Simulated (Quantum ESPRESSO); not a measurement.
Input and output of a self-consistent single point for In3Ge (P6_3/mmc, 8 atoms in the cell) (Quantum ESPRESSO).

Method: PBEsol, GBRV 1.5 ultrasoft (PBESOL) pseudopotentials (plane waves; Quantum ESPRESSO).

The change in words: lattice scaled by 0.98. Reference geometry:
```
CELL_PARAMETERS angstrom
      6.56542     0.00000     0.00000
     -3.28271     5.68582     0.00000
      0.00000     0.00000     5.21578
ATOMIC_POSITIONS crystal
  In 0.34274 0.17137 0.75000
  In 0.65726 0.82863 0.25000
  In 0.17137 0.34274 0.25000
  In 0.82863 0.65726 0.75000
  In 0.82863 0.17137 0.75000
  In 0.17137 0.82863 0.25000
  Ge 0.66667 0.33333 0.25000
  Ge 0.33333 0.66667 0.75000
```

Reference input (self-consistent single point, DFT, PBEsol, plane waves, GBRV 1.5 ultrasoft (PBESOL) pseudopotentials): ecutwfc = 50 Ry; ecutrho = 250 Ry; occupations = smearing; smearing = gaussian; degauss = 0.0147 Ry; potentials = {In: in_pbesol_v1.4.uspp.F.UPF, Ge: ge_pbesol_v1.4.uspp.F.UPF}; K_POINTS = automatic 3 3 4 0 0 0; conv_thr = 1e-10 Ry. This run's input differs from it in these lines:

```diff
@@ -36,5 +36,5 @@
 CELL_PARAMETERS {angstrom}
-   6.565416553     0.000000000     0.000000000
-  -3.282708276     5.685817521     0.000000000
-   0.000000000     0.000000000     5.215784000
+   6.434108590     0.000000000     0.000000000
+  -3.217054295     5.572101489     0.000000000
+   0.000000000     0.000000000     5.111468000
```

Output (repeated stretches shortened):

```
     Self-consistent Calculation

     iteration #  1     ecut=    50.00 Ry     beta= 0.70

     total energy              =   -1215.31234668 Ry
     estimated scf accuracy    <      21.44342633 Ry

     iteration #  2     ecut=    50.00 Ry     beta= 0.70

     total energy              =   -1222.98286251 Ry
     estimated scf accuracy    <      10.86034023 Ry

     iteration #  3     ecut=    50.00 Ry     beta= 0.70

     total energy              =   -1225.16643588 Ry
     estimated scf accuracy    <       1.79398542 Ry

   [... 7 blocks of this kind left out ...]

     iteration # 11     ecut=    50.00 Ry     beta= 0.70

     total energy              =   -1225.43178120 Ry
     estimated scf accuracy    <          6.4E-10 Ry

     iteration # 12     ecut=    50.00 Ry     beta= 0.70
     End of self-consistent calculation

     the Fermi energy is    11.2307 ev

!    total energy              =   -1225.43178120 Ry
     estimated scf accuracy    <          8.4E-11 Ry
     smearing contrib. (-TS)   =      -0.01032040 Ry
     internal energy E=F+TS    =   -1225.42146081 Ry

     convergence has been achieved in  12 iterations

     Forces acting on atoms (cartesian axes, Ry/au):

     atom    1 type  1   force =    -0.00079221   -0.00045738    0.00000000
     atom    2 type  1   force =     0.00079221    0.00045738   -0.00000000
     atom    3 type  1   force =    -0.00000000   -0.00091477    0.00000000
     atom    4 type  1   force =     0.00000000    0.00091477   -0.00000000
     atom    5 type  1   force =     0.00079221   -0.00045738    0.00000000
   [... lines left out ...]

     Total force =     0.002241     Total SCF correction =     0.000030

          total   stress  (Ry/bohr**3)                   (kbar)     P=       20.62
  -0.00009964  -0.00000000   0.00000000          -14.66       -0.00        0.00
  -0.00000000  -0.00009964  -0.00000000           -0.00      -14.66       -0.00
   0.00000000  -0.00000000   0.00061985            0.00       -0.00       91.18

   JOB DONE.
```

The run converged in 12 iterations. Against the reference run the free energy rises by 4.5 meV/atom, the pressure goes from -1.14 to 2.06 GPa and the forces on the In atoms reverse direction, though the largest is of similar size (0.021 and 0.024 eV/Å). The 3×3×4 k-mesh is coarse for a metal and no denser one was run, so the stresses, the small forces (with their reversal) and the small energy change may not be converged.

The starting cell comes from a database of computed structures (which also holds hypothetical and non-ambient phases and stackings), without a prior relaxation at this level. Its lattice was rescaled by a random factor within 2.5 % of one. For this run, on top of that: lattice scaled by 0.98.

Cost on one core of a shared machine: roughly 60 s.
